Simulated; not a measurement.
Subject: the energy change from cell B to cell A (Al taken out). Reaction: cell B → cell A + Al (fcc). A negative value means that the right-hand side lies lower.

Cell A: two mirrored grains of fcc Al with two grain boundaries per periodic cell and one Cu atom near one of them, composition Al102Cu, 2.62 g/cm³, unstrained in plane, with a, b and their angle held at those of Al (fcc, Fm-3m); spin state with PBE: run without spin, k-point mesh 5×4×2.
```xyz
103
Lattice="8.0822 0.0000 0.0158 0.0000 9.0362 0.0084 0.0471 0.0225 24.4546" Properties=species:S:1:pos:R:3 pbc="T T T"
Al     0.0468     9.0186    24.2999
Al     0.0021     5.3832     1.8007
Al    -0.0013     1.7745     3.7315
Al    -0.0051     7.2277     5.5052
Al    -0.0070     3.6243     7.3398
Al    -0.0077     9.0455     9.1949
Al    -0.0309     5.4364    10.8096
Al     0.0037     2.6872     1.1334
Al    -0.0004     8.1199     2.7788
Al    -0.0018     4.5078     4.5934
Al    -0.0055     0.9105     6.4483
Al    -0.0092     6.3588     8.2073
Al    -0.0084     2.7475    10.1735
Al     2.0599     4.5141    24.2999
Al     2.0207     0.8627     1.7912
Al     2.0203     6.2787     3.7350
Al     2.0129     2.7105     5.5062
Al     2.0089     8.1385     7.3372
Al     2.0017     4.5235     9.1663
Al     2.0196     0.9347    10.8066
Al     2.0287     7.1935     1.1465
Al     2.0177     3.6009     2.7786
Al     2.0192    -0.0062     4.5974
Al     2.0073     5.4169     6.4324
Al     2.0061     1.8524     8.2130
Al     1.9988     7.2699    10.1104
Al     2.0581     3.6489    12.0685
Al     0.0485     5.3943    22.3514
Al     0.0451     1.7878    20.4068
Al     0.0537     7.2447    18.6614
Al     0.0403     3.6490    16.7887
Al     0.0668     8.9812    14.9476
Al     0.2661     5.7448    13.3545
Al     0.0436     2.6957    23.0097
Al     0.0452     8.1362    21.3824
Al     0.0483     4.5189    19.5605
Al     0.0507     0.9292    17.6697
Al     0.0645     6.3766    15.9873
Al     0.0728     2.8222    13.9388
Al     2.0699     0.8789    22.3583
Al     2.0716     6.2909    20.4431
Al     2.0679     2.7262    18.6355
Al     2.0755     8.1702    16.8680
Al     2.0599     4.5747    15.0383
Al     2.0677     0.7982    13.3851
Al     2.0716     7.2076    23.0211
Al     2.0654     3.6075    21.3818
Al     2.0720     0.0173    19.5608
Al     2.0708     5.4305    17.7632
Al     2.0579     1.8795    15.9172
Cu     2.1348     7.2862    14.4250
Al     4.0913     9.0281    24.3120
Al     4.0409     5.3816     1.8099
Al     4.0385     1.7670     3.7353
Al     4.0372     7.2273     5.5174
Al     4.0316     3.6228     7.3532
Al     4.0289     9.0607     9.1529
Al     4.0265     5.4575    10.8052
Al     4.0412     2.6837     1.1424
Al     4.0404     8.1232     2.7972
Al     4.0383     4.5064     4.6079
Al     4.0349     0.9097     6.4426
Al     4.0331     6.3599     8.2133
Al     4.0347     2.7466    10.1467
Al     4.0193     8.1512    12.1088
Al     6.1183     4.5228    24.3106
Al     6.0618     0.8653     1.8045
Al     6.0580     6.2815     3.7433
Al     6.0608     2.7102     5.5154
Al     6.0580     8.1362     7.3476
Al     6.0499     4.5217     9.1688
Al     6.0359     0.9242    10.8056
Al     6.0569     7.1962     1.1522
Al     6.0655     3.6028     2.7832
Al     6.0561    -0.0073     4.6077
Al     6.0608     5.4199     6.4390
Al     6.0594     1.8532     8.2233
Al     6.0569     7.2733    10.1242
Al     6.0371     3.6401    12.0937
Al     4.0875     5.3897    22.3569
Al     4.0948     1.7799    20.4205
Al     4.0932     7.2446    18.6629
Al     4.1056     3.6499    16.7788
Al     4.0838     9.0311    15.0182
Al     3.9557     5.5718    13.3843
Al     4.0912     2.6926    23.0189
Al     4.0906     8.1368    21.3782
Al     4.0959     4.5154    19.5645
Al     4.0969     0.9330    17.6952
Al     4.1060     6.3706    15.9886
Al     4.0440     2.7666    14.0005
Al     6.1090     0.8799    22.3519
Al     6.1110     6.2927    20.4349
Al     6.1166     2.7270    18.6428
Al     6.1217     8.1587    16.8104
Al     6.1462     4.5945    14.8923
Al     6.1130     0.9434    13.3878
Al     6.1017     7.2080    23.0276
Al     6.1136     3.6151    21.3883
Al     6.1116     0.0077    19.5467
Al     6.1200     5.4280    17.7262
Al     6.1240     1.9035    15.9205
Al     6.1037     7.2761    14.0112
```

Cell B: the same two grains and boundaries before the Al atom is taken out, composition Al103Cu, 2.64 g/cm³, unstrained in plane, with a, b and their angle held at those of Al (fcc, Fm-3m); spin state with PBE: run without spin, k-point mesh 5×4×2.
```yaml
crystal:
  lattice:
    - [8.08222, 0.00000, 0.00000]
    - [0.00000, 9.03620, 0.00264]
    - [0.00000, 0.00705, 24.47857]
  atoms:
    - { symbol: Al, position: [0.99989, 0.99568, 0.99335] }
    - { symbol: Al, position: [0.00026, 0.59481, 0.07347] }
    - { symbol: Al, position: [0.00008, 0.19542, 0.15235] }
    - { symbol: Al, position: [0.99985, 0.80014, 0.22485] }
    - { symbol: Al, position: [0.99997, 0.40144, 0.30003] }
    - { symbol: Al, position: [0.00001, 0.00319, 0.37434] }
    - { symbol: Al, position: [0.99970, 0.60481, 0.44165] }
    - { symbol: Al, position: [0.00043, 0.29616, 0.04618] }
    - { symbol: Al, position: [0.00006, 0.89817, 0.11331] }
    - { symbol: Al, position: [0.00006, 0.49877, 0.18796] }
    - { symbol: Al, position: [0.99998, 0.10082, 0.26301] }
    - { symbol: Al, position: [0.99965, 0.70521, 0.33537] }
    - { symbol: Al, position: [0.99965, 0.30553, 0.41510] }
    - { symbol: Al, position: [0.00447, 0.90507, 0.49422] }
    - { symbol: Al, position: [0.25000, 0.49584, 0.99331] }
    - { symbol: Al, position: [0.25000, 0.09480, 0.07300] }
    - { symbol: Al, position: [0.25000, 0.69509, 0.15243] }
    - { symbol: Al, position: [0.25000, 0.29989, 0.22487] }
    - { symbol: Al, position: [0.25000, 0.90163, 0.29970] }
    - { symbol: Al, position: [0.25000, 0.50174, 0.37449] }
    - { symbol: Al, position: [0.25000, 0.10467, 0.44201] }
    - { symbol: Al, position: [0.25000, 0.79562, 0.04632] }
    - { symbol: Al, position: [0.25000, 0.39776, 0.11346] }
    - { symbol: Al, position: [0.25000, 0.99927, 0.18773] }
    - { symbol: Al, position: [0.25000, 0.60039, 0.26292] }
    - { symbol: Al, position: [0.25000, 0.20518, 0.33548] }
    - { symbol: Al, position: [0.25000, 0.80559, 0.41291] }
    - { symbol: Al, position: [0.25000, 0.40395, 0.49330] }
    - { symbol: Al, position: [0.99991, 0.59373, 0.91372] }
    - { symbol: Al, position: [0.99950, 0.19433, 0.83462] }
    - { symbol: Al, position: [0.00024, 0.79934, 0.76252] }
    - { symbol: Al, position: [0.99853, 0.40131, 0.68643] }
    - { symbol: Al, position: [0.00083, 0.99593, 0.61246] }
    - { symbol: Al, position: [0.01903, 0.61801, 0.54668] }
    - { symbol: Al, position: [0.99960, 0.29501, 0.94080] }
    - { symbol: Al, position: [0.99963, 0.89745, 0.87397] }
    - { symbol: Al, position: [0.99956, 0.49764, 0.79942] }
    - { symbol: Al, position: [0.99991, 0.10015, 0.72338] }
    - { symbol: Al, position: [0.00077, 0.70411, 0.65284] }
    - { symbol: Al, position: [0.00370, 0.30656, 0.57161] }
    - { symbol: Al, position: [0.25000, 0.09426, 0.91384] }
    - { symbol: Al, position: [0.25000, 0.69417, 0.83540] }
    - { symbol: Al, position: [0.25000, 0.29893, 0.76192] }
    - { symbol: Al, position: [0.25000, 0.90170, 0.68857] }
    - { symbol: Al, position: [0.25000, 0.50359, 0.61496] }
    - { symbol: Al, position: [0.25000, 0.08764, 0.54719] }
    - { symbol: Al, position: [0.25000, 0.79498, 0.94095] }
    - { symbol: Al, position: [0.25000, 0.39653, 0.87390] }
    - { symbol: Al, position: [0.25000, 0.99894, 0.79962] }
    - { symbol: Al, position: [0.25000, 0.59909, 0.72574] }
    - { symbol: Al, position: [0.25000, 0.20456, 0.65106] }
    - { symbol: Cu, position: [0.25000, 0.80515, 0.58670] }
    - { symbol: Al, position: [0.50011, 0.99568, 0.99335] }
    - { symbol: Al, position: [0.49974, 0.59481, 0.07347] }
    - { symbol: Al, position: [0.49992, 0.19542, 0.15235] }
    - { symbol: Al, position: [0.50015, 0.80014, 0.22485] }
    - { symbol: Al, position: [0.50003, 0.40144, 0.30003] }
    - { symbol: Al, position: [0.49999, 0.00319, 0.37434] }
    - { symbol: Al, position: [0.50030, 0.60481, 0.44165] }
    - { symbol: Al, position: [0.49957, 0.29616, 0.04618] }
    - { symbol: Al, position: [0.49994, 0.89817, 0.11331] }
    - { symbol: Al, position: [0.49994, 0.49877, 0.18796] }
    - { symbol: Al, position: [0.50002, 0.10082, 0.26301] }
    - { symbol: Al, position: [0.50035, 0.70521, 0.33537] }
    - { symbol: Al, position: [0.50035, 0.30553, 0.41510] }
    - { symbol: Al, position: [0.49553, 0.90507, 0.49422] }
    - { symbol: Al, position: [0.75000, 0.49615, 0.99349] }
    - { symbol: Al, position: [0.75000, 0.09505, 0.07329] }
    - { symbol: Al, position: [0.75000, 0.69541, 0.15246] }
    - { symbol: Al, position: [0.75000, 0.29972, 0.22484] }
    - { symbol: Al, position: [0.75000, 0.90135, 0.29991] }
    - { symbol: Al, position: [0.75000, 0.50196, 0.37461] }
    - { symbol: Al, position: [0.75000, 0.10415, 0.44154] }
    - { symbol: Al, position: [0.75000, 0.79609, 0.04631] }
    - { symbol: Al, position: [0.75000, 0.39800, 0.11325] }
    - { symbol: Al, position: [0.75000, 0.99892, 0.18787] }
    - { symbol: Al, position: [0.75000, 0.60061, 0.26291] }
    - { symbol: Al, position: [0.75000, 0.20568, 0.33552] }
    - { symbol: Al, position: [0.75000, 0.80647, 0.41420] }
    - { symbol: Al, position: [0.75000, 0.40519, 0.49422] }
    - { symbol: Al, position: [0.50009, 0.59373, 0.91372] }
    - { symbol: Al, position: [0.50050, 0.19433, 0.83462] }
    - { symbol: Al, position: [0.49976, 0.79934, 0.76252] }
    - { symbol: Al, position: [0.50147, 0.40131, 0.68643] }
    - { symbol: Al, position: [0.49917, 0.99593, 0.61246] }
    - { symbol: Al, position: [0.48097, 0.61801, 0.54668] }
    - { symbol: Al, position: [0.50040, 0.29501, 0.94080] }
    - { symbol: Al, position: [0.50037, 0.89745, 0.87397] }
    - { symbol: Al, position: [0.50044, 0.49764, 0.79942] }
    - { symbol: Al, position: [0.50009, 0.10015, 0.72338] }
    - { symbol: Al, position: [0.49923, 0.70411, 0.65284] }
    - { symbol: Al, position: [0.49630, 0.30656, 0.57161] }
    - { symbol: Al, position: [0.75000, 0.09421, 0.91362] }
    - { symbol: Al, position: [0.75000, 0.69427, 0.83478] }
    - { symbol: Al, position: [0.75000, 0.29896, 0.76197] }
    - { symbol: Al, position: [0.75000, 0.90074, 0.68648] }
    - { symbol: Al, position: [0.75000, 0.50606, 0.60904] }
    - { symbol: Al, position: [0.75000, 0.10303, 0.54681] }
    - { symbol: Al, position: [0.75000, 0.79497, 0.94098] }
    - { symbol: Al, position: [0.75000, 0.39703, 0.87374] }
    - { symbol: Al, position: [0.75000, 0.99807, 0.79905] }
    - { symbol: Al, position: [0.75000, 0.59924, 0.72374] }
    - { symbol: Al, position: [0.75000, 0.20745, 0.65091] }
    - { symbol: Al, position: [0.75000, 0.80274, 0.57117] }
```

Reference: Al (fcc, Fm-3m), 4 atoms in the cell, the relaxed perfect crystal repeated, atoms not moved again, k-point mesh 5×4×39 on the run's own vectors.

All numbers come from an electronic-structure code, plane waves with PAW, the program's default PAW set, cutoff 420 eV, 500 eV for r2SCAN. The structures are at rest with PBE, within the held lattices; other levels are single points on them. Neutral cells; Fermi-Dirac smearing of at most 0.10 eV in the solids, energies taken to zero width. The lattices are those relaxed with PBE or held as stated, so at other levels the solids can be strained, which adds to the spread. Larger cells are relaxed from a start prepared with the learned potential CHGNet, on a coarser mesh till forces fall under 0.03 eV/Å, which some starts already meet. A dispersion term (D3(BJ), or D4 for r2SCAN) was computed beside these levels and is taken off wherever the name lacks it. The PAW files were made for PBE and serve at the other functionals too. Space groups of crystals are read within 0.01 Å. Nuclei at rest; no vibrational terms. No structure search was made; lower ones may exist. Values are for these cell sizes. Cell B has symmetry Pm within 0.02 Å and got no random move, so less symmetric positions, which may lie lower, weren't tried.

Problem. Give the value at the level r2SCAN.

Solution. 0.73 eV, for cell B → cell A + Al (fcc).

Problem. List the value at the remaining levels and say how far they part.

Solution. 
```
Method  value (eV)  less r2SCAN
------  ----------  -----------
PBE           0.76         0.03
```

The levels shown span only 0.03 eV, too little to tell them apart.
